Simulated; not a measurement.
Antifluorite Na₂O, treated with PBE0-D3(BJ) (PAW).

Run with plane-wave cutoff 460 eV, 8×8×8 k mesh, Fermi–Dirac smearing 0.01 eV, scalar-relativistic PAW data made under PBE.

Properties against volume:

```csv
V (Å³/atom),P (GPa),direct gap at Γ (eV)
12.454,3.40,4.735
12.847,1.26,4.573
13.110,0.00,4.470
13.437,-1.38,4.347
13.765,-2.59,4.230
```

A straight line through the gaps at Γ against ln V gives a volume deformation potential dE_g(Γ)/d ln V of -5.0 eV: the gap at Γ widens under compression.

The program is an electronic-structure code.
